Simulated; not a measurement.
Formation energy of the charge states +1 and 0 (no others were run, so −1 may lie lower near the conduction band) of N on the O site + O vacancy in monoclinic HfO2 (start: the O(2,4-fold) site; O(1,3-fold) 2.55 Å away; 96-site cell, 2×2×2 shifted sampling) against the Fermi level, Hf-rich (Δμ(O) = -5.19 eV, Δμ(N) = -3.31 eV, bounded by rock-salt HfN; only phases computed here count, gases as isolated molecules at 0 K). Level of theory: PBE, PAW (plane waves to 420 eV).

Set-up: 96-site cell; 2×2×2 shifted k-points; host gap 4.04 eV; charged states image-corrected; no spin–orbit coupling; energies good to tenths of an eV; flagged in the runs: a host whose relaxation on this sampling wasn't shown to rest, a strain field that reaches the edge of the cell.

```tsv
E_F − E_VBM (eV)	q = +1	q = 0
0.00	-1.25	1.73
0.50	-0.74	1.73
1.01	-0.24	1.73
1.51	0.27	1.73
2.02	0.77	1.73
2.52	1.28	1.73
3.03	1.78	1.73
3.53	2.29	1.73
4.04	2.79	1.73
```

Crossing of these two lines: (+1/0) at 2.97 eV.
